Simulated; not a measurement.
# Ag: response to strain

Consider Ag in the fcc (Cu type) structure (space group Fm-3m, No. 225; relaxed with 0.1 eV smearing).

```yaml
crystal:
  lattice:
    - [0.00000, 2.07447, 2.07447]
    - [2.07447, 0.00000, 2.07447]
    - [2.07447, 2.07447, 0.00000]
  atoms:
    - { symbol: Ag, position: [0.00000, 0.00000, 0.00000] }
```

Cartesian axes are those of the cell as printed.

Strains are applied to the cell and any free atomic positions relax; under biaxial strain the out-of-plane vector relaxes too; under stress the whole cell relaxes.

Levels (PAW, earlier PAW set): PBE (420 eV, no spin-orbit coupling); r2SCAN (500 eV, spin-orbit coupling left out).

The base cell above is that of PBE; each level relaxes its own structures.

Notes on the quantities. energy relative to the base: free energy F.

| case | energy relative to the base, PBE | energy relative to the base, r2SCAN |
|---|---|---|
| biaxial strain −1.12 %, plane normal [001], relaxed out of plane | +1.1 meV/atom | +1.2 meV/atom |
| biaxial strain +1.43 %, plane normal [001], relaxed out of plane | +1.5 meV/atom | +1.5 meV/atom |
| biaxial strain +4.88 %, plane normal [001], relaxed out of plane | +13 meV/atom | +13 meV/atom |
| isotropic strain −0.55 % | +1.4 meV/atom | +1.6 meV/atom |
| uniaxial strain ε_xx = −1.43 % | +1.3 meV/atom | +1.4 meV/atom |
| uniaxial strain ε_xx = +3.05 % | +5.3 meV/atom | +5.8 meV/atom |
| uniaxial strain ε_yy = −0.41 % | +0.1 meV/atom | +0.1 meV/atom |
| uniaxial strain ε_zz = −1.55 % | +1.5 meV/atom | +1.7 meV/atom |
| strain tensor (xx, yy, zz, yz, xz, xy) = (−0.65, −1.01, +2.52, +0.19, −0.12, +0.50) % | +1.9 meV/atom | +2.1 meV/atom |
| uniaxial stress, 2 GPa tension along x | +4.4 meV/atom | +3.8 meV/atom |
| strain tensor (xx, yy, zz, yz, xz, xy) = (−2.46, +0.38, +0.91, +1.28, +0.31, −0.76) % | +3.8 meV/atom | +4.0 meV/atom |
| uniaxial stress, 3 GPa tension along x | +9.2 meV/atom | +8.3 meV/atom |

The two levels differ by at most about 0.9 meV/atom. They order the cases much alike, but 2 GPa tension along x costs more than the strain tensor with xx = −2.46 % in PBE (4.4 against 3.8 meV/atom) and slightly less in r2SCAN (3.8 against 4.0 meV/atom).

Beyond what the load breaks, stability against distortions was not tested.
